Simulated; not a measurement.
Base system: Ge₂Sb₂Te₅ in the Petrov stacking (Ge layers next to the van der Waals gap, Sb layers inside the block; not the more stable Kooi–De Hosson stacking, which swaps Ge and Sb; space group P-3m1, No. 164; a = 4.214 Å, c = 17.690 Å).

All numbers come from r2SCAN+rVV10, PAW, 500 eV (no spin-orbit coupling), earlier PAW set.

One change was made to it. Results:

The c/a ratio shrinks by 0.076 to 4.122; the volume per atom decreases by 1.24 Å³ (30.23 Å³ → 28.99 Å³).

**Question.** Which of these changes matches the shifts?
A) pressure 3 GPa
B) pressure 1.5 GPa
C) pressure 0.3 GPa

**Answer.** B, pressure 1.5 GPa. For comparison, the volume per atom in the other runs: pressure 0.3 GPa gives 29.95 Å³; pressure 3 GPa gives 28.08 Å³.

Load acts through the strain it causes; cell and atoms are relaxed under it. No phonon test of stability was made. The final runs are not spin-polarised.
